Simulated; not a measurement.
Fluorite HgF2, treated with PBEsol+SOC (plane waves, PAW).

Numerical settings: plane-wave cutoff 520 eV, 10×10×10 k mesh, Fermi–Dirac smearing 0.01 eV, PAW data made under PBE.

Cell (relaxed at this level):

HgF2 has the cubic space group Fm-3m (No. 225), the fluorite structure, Pearson symbol cF12. Cell: a = 5.535 Å, b = 5.535 Å, c = 5.535 Å, α = 90.00°, β = 90.00°, γ = 90.00°. Hg on 4a is surrounded by 8 F at 2.397 Å (cubic). F on 8c has 4 Hg at 2.397 Å (tetrahedral). (Neighbours: up to the widest gap in distance over summed covalent radii, below 1.35, at either atom; cation-cation and far metal-metal contacts left out.)
(The calculation used a cell of 3 atoms; values per cell refer to that cell.)

Give the computed bulk modulus B0, band gap and pressure derivative B′ of the bulk modulus.


- bulk modulus B0: 102 GPa
- band gap: 0.38 eV (direct)
- pressure derivative B′ of the bulk modulus: 5.1

Static lattice: no zero-point or thermal effects.
